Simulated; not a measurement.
Consider a 16-atom cell of (Al,Ga,In)P started in the zinc blende structure, site fractions Al 0.250, Ga 0.500, In 0.250, short-range order -0.13 in the first shell of the mixed sites (0 is random, a negative value favours unlike neighbours), space group P1 at the end. Its start:

```xyz
16
Lattice="0.0021 5.5915 5.5880 5.5927 0.0010 5.5890 5.5958 5.5956 -0.0020" Properties=species:S:1:pos:R:3 pbc="T T T"
Al    -0.0003    -0.0051    -0.0170
In     2.8023     2.7970     0.0289
Ga     2.8264     0.0331     2.7995
Ga     5.5654     2.7731     2.7959
Ga     0.0329     2.8234     2.8036
Al     2.7677     5.5551     2.8023
Ga     2.7932     2.7949     5.5619
In     5.5946     5.5997     5.6153
P      1.3269     1.3323     1.4624
P      4.2700     4.2667     1.4641
P      4.1908     1.4102     4.1962
P      6.9948     4.1975     4.0365
P      1.4012     4.1845     4.1952
P      4.1955     6.9923     4.0296
P      4.1267     4.1175     7.0508
P      7.0648     7.0685     7.0500
```

The mixing enthalpy is taken against the end members in the zinc blende type, relaxed in the same cell and mesh.

Level of theory: PBE (plane waves to 420 eV, PAW). No spin–orbit coupling; PBE gaps are too small against experiment. Its k-point mesh 4×4×4, Fermi–Dirac width 0.01 eV.

```
end member  weight  volume per atom (Å³)  PBE gap (eV)
----------  ------  --------------------  ------------
AlP          0.250                 20.91          1.63
GaP          0.500                 20.88          1.57
InP          0.250                 26.46          0.44
```

Problem. Predict the alloy's volume, bond lengths, mixing enthalpy and gap.

Solution. volume per atom: 22.20 Å³
Ga–P bonds: 2.408 Å on average, from 2.369 to 2.439 (16)
Al–P bonds: 2.404 Å on average, from 2.362 to 2.431 (8)
In–P bonds: 2.522 Å on average, from 2.510 to 2.535 (8)
mixing enthalpy per site of the mixed sublattice: 51 meV
departure of the mean lattice parameter from Vegard's line: under 0.15 %, inside the noise of the relaxations
PBE gap over the mesh and listed points off it: 1.13 eV
